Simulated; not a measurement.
Base system: BaLiF$_{3}$ in the cubic perovskite structure (space group Pm-3m, No. 221; a = 3.958 Å; a cell from a computed database, its experimental status unchecked).

The change: an isotropic linear strain of +3.67 %, atoms relaxed at fixed cell.

Levels (PAW): PBEsol (420 eV, scalar-relativistic without spin-orbit coupling); PBEsol+SOC (420 eV, noncollinear with spin-orbit coupling).

The geometry is relaxed with PBEsol.

| Property | Value |
|---|---|
| PBEsol band gap | 6.44 eV |
| PBEsol gap character | direct at Γ |
| PBEsol valence-band top at Γ | 0.00, 0.00, 0.00 eV |
| PBEsol electron mass | 0.52, 0.77 mₑ (at Γ) |

Q: What does PBEsol+SOC give at this geometry for the band gap, gap character, valence-band top at Γ and electron mass?

A: The band gap decreases by 0.038 eV, from 6.44 eV to 6.41 eV; the gap character is still direct at Γ; the valence-band top at Γ (three highest Kramers pairs, from the VBM) goes from 0.00, 0.00, 0.00 eV to 0.00, 0.00, -0.12 eV; the electron mass (degenerate bands, along [100]) stays 0.52, 0.77 mₑ (at Γ). The threefold valence maximum splits by Δso ≈ 0.12 eV.

Single points use the geometry relaxed with PBEsol. The spin-orbit shifts are approximate. Effective masses come from finite differences of ±0.01 Å⁻¹. No phonon test of stability was made. Many cubic perovskites are stable only at high temperature; tilts and polar distortions were not tested.
